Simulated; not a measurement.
A self-consistent single point of ZrMnF₆ (I4mm, 8 atoms in the cell) with the unnamed code.

Method: PBEsol+U, default PAW files made with PBE (plane waves; the unnamed code).

The change in words: lattice scaled by 0.98; basis.ecutwfc: 420 eV → 210 eV. Reference geometry:
```
CELL_PARAMETERS angstrom
      0.00000     4.12654     4.12654
      4.12654     0.00000     4.12654
      4.12654     4.12654     0.00000
ATOMIC_POSITIONS crystal
  Zr 0.50606 0.50606 0.49394
  Mn 0.00000 0.00000 0.00000
  F  0.74500 0.25500 0.25500
  F  0.25500 0.74500 0.74500
  F  0.25500 0.74500 0.25500
  F  0.74500 0.25500 0.74500
  F  0.25500 0.25500 0.74500
  F  0.74500 0.74500 0.25500
```
Moments meant for the start (each program seeds them in its own way; μB, in the order of the atoms Zr Mn F F F F F F): 0.0 4.0 0.0 0.0 0.0 0.0 0.0 0.0.

Reference input (self-consistent single point, DFT, PBEsol+U, plane waves, default PAW files made with PBE): basis.ecutwfc = 420 eV; kpoints.mp_grid.grid = 3 3 3; hamiltonian.xc = pbesol; hamiltonian.pseudopotentials = {kind: paw} (the program's default PAW files); hamiltonian.hubbard.sites = [{species: Mn, l: d, u_eff: 3.9}] eV; hamiltonian.hubbard.projectors = ortho-atomic; magnetization.spin_polarized = true; scf.occupations.method = fermi_dirac; scf.occupations.width = 0.05 eV. This run's input differs from it in these lines:

Unnamed-code input:
```diff
@@ -2,5 +2,5 @@
   lattice:
-    - [0.000000, 4.126543, 4.126543]
-    - [4.126543, 0.000000, 4.126543]
-    - [4.126543, 4.126543, 0.000000]
+    - [0.000000, 4.044012, 4.044012]
+    - [4.044012, 0.000000, 4.044012]
+    - [4.044012, 4.044012, 0.000000]
   atoms:
@@ -15,3 +15,3 @@
 basis:
-  ecutwfc: 420.0
+  ecutwfc: 210.0
 kpoints:
```

Output, abridged:

```
SCF iter   1: F=—  HF=-12778.321034 eV  |F-HF|=—  |Δ(HF+E_count)|=         —  Δρ=3.33e-1 (↑1.68e-1 ↓3.33e-1)  dr2=3.02e2  dr2_m=1.33e1  M=1.962 μB ∫|m|=1.975 μB  β_m=0.30  ethr=3.10e-3  ⟨swp⟩=6.2  Hψ=1986  notcnv=0
all-band conjugate gradients solve this SCF's bands
preconditioner: auto → none
   [... lines left out ...]
SCF iter  11: F=—  HF=-12752.605574 eV  |F-HF|=—  |Δ(HF+E_count)|=   1.13e-5  Δρ=1.12e-5 (↑1.12e-5 ↓1.07e-5)  dr2=4.29e-7  dr2_m=3.77e-10  M=5.000 μB ∫|m|=5.007 μB  β_m=0.81  ethr=4.40e-9  ⟨swp⟩=2.0  Hψ=772  notcnv=0  defer=43
SCF iter  12: F=-12752.605574 eV  HF=-12752.605574 eV  |F-HF|=7.98e-8  |Δ(HF+E_count)|=   2.73e-7  Δρ=3.14e-6 (↑3.14e-6 ↓2.44e-6)  dr2=2.73e-8  dr2_m=2.51e-9  M=5.000 μB ∫|m|=5.007 μB  ethr=1.45e-10  ⟨swp⟩=11.3  Hψ=2198  notcnv=0
SCF 1 converged in 12 iterations: F = -12752.605574 eV  dr2 = 2.73e-8
Magnetization: 5.0000 μB (37.0000 up, 32.0000 down)
Absolute magnetization: 5.0076 μB (∫|ρ↑−ρ↓|, with the PAW one-centre terms)
Spin contamination: 0.0031 ħ² per cell (⟨S²⟩ above its minimum at these occupations)
Per-site moments (μB): [0.0176, 4.2424, 0.0188, 0.0188, 0.0188, [...]
Free energy (F): -12752.605574 eV
Internal energy: -12752.605574 eV  (E = F + TS)
E sigma→0 (E₀):  -12752.605574 eV
Fermi energy:    4.706644 eV
--- Forces (eV/Å), atoms counted from 1 ---
  atom   1  Zr     0.00000000     0.00000000    -2.19182419
   [... lines left out ...]
--- Stress (GPa, compression-positive) ---
        6.830651       0.000000       0.000000
        0.000000       6.830651       0.000000
        0.000000       0.000000       7.311688
  P = ⅓ Tr σ = 6.9910 GPa (69.910 kbar)
  The stress holds the Pulay correction. Without it, at fixed plane waves, as pw.x and ABINIT print it: P = -248.3810 GPa
Occupation matrices written to occupation_matrices
```

The run converged in 12 iterations. 

The starting cell comes from a database of computed structures (which also holds hypothetical and non-ambient phases and stackings), without a prior relaxation at this level. Its lattice was rescaled by up to half a per cent. One atom was moved a little off its site on purpose. For this run, on top of that: lattice scaled by 0.98. With one magnetic atom in the cell only a parallel order is possible. With U or open f shells several self-consistent states can exist. Forces in this geometry exceed 1 eV/Å. The unnamed code's pressure includes its estimate of the finite-basis (Pulay) stress. Without the estimate this run gives -248.38 GPa. The cutoff lies below the one recommended for these files, and the total energy, forces and pressure are far from converged in the basis: they don't show the effect of compression alone.

These are the values that this program gave, and no reference: magnets with a U can end in a higher state.
